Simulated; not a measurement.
## NH2 on the 1x1 (10-10) surface of wurtzite ZnO (cut with top plane O + Zn), one in a 2x1 cell, started at the site 'bridge Zn-Zn (span 3.3 Å) #2'

Host crystal: wurtzite ZnO, with a band gap (PBE, scalar-relativistic without spin-orbit coupling).

Calculation: PBE (plane waves to 420 eV, PAW).

Slab: 35 atoms, 9.4 Å thick at the start under the adsorbate (thin: gaps and levels are the slab's own); k 3x4x1, smearing 0.01 eV, dipole-corrected; 16 atoms held, the rest relaxed; no symmetry held; spin-polarised, ending with about 1.0 μB a cell, a value that depends on the mesh; orders that need a larger cell were not tried, no spin-orbit, no U, no dispersion correction. Its gap by band count is narrow, 0.07 eV on this mesh, and the smearing reaches across it. At the end it is bonded to Zn. In PBE it is, or lies within 0.03 eV of, the lowest of the starts that converged.

The adsorption energy against NH3(g) − ½ H2(g) is 1.46 eV and the change of the step from the bottom to the top vacuum level, against the clean slab comes out as -1.00 eV. The energy released by relaxation is 2.69 eV, the height of the binding atom over the mean of the host atoms within 0.3 Å of the top one is 1.580 Å and the nearest host atoms of the binding atom is Zn at 1.96 Å, O at 2.67 Å, O at 3.08 Å. The largest move of a host atom is 0.49 Å and the note is in the relaxation the adsorbate left its starting site by 0.8 Å.

A negative adsorption energy means that the adsorbate is more stable on the surface than in its reference.
